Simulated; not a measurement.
Start from V5Si3 (space group I4/mcm, No. 140; a = 9.3088 Å, c = 4.6773 Å). Axes: x, y, z lie along a, b, c of the conventional cell.

Level of theory: PBEsol, without spin-orbit coupling.

Strains are applied to the cell and any free atomic positions relax; under biaxial strain the out-of-plane vector relaxes too.

One change was made to it. Results:

```csv
quantity,base,after
"pressure (mean of the normal stresses, compression positive)",0.0 GPa,8.9 GPa
energy relative to the base (free energy F),0 meV/atom,+13 meV/atom
```

Q: Name the change that was made.
A. biaxial strain −2.33 %, plane normal [001], relaxed out of plane
B. isotropic strain −1.31 %
C. tensor shear ε_xz = +1.52 %
D. tensor shear ε_xz = +0.86 %

A: B, isotropic strain −1.31 %. For comparison, the energy relative to the base in the other runs: tensor shear ε_xz = +0.86 % gives +1.3 meV/atom; biaxial strain −2.33 %, plane normal [001], relaxed out of plane gives +22 meV/atom; tensor shear ε_xz = +1.52 % gives +4.0 meV/atom.

A biaxial case was relaxed in a doubled cell and then solved in the primitive one. Without a gap, meshes like the base's 9×9×9 leave anisotropic stresses uncertain by several tenths of a GPa, and small strain energies with them. No phonon test of stability was made. Starting moments died away, wholly or in part, for the base; another magnetic solution may exist. The final runs are not spin-polarised.
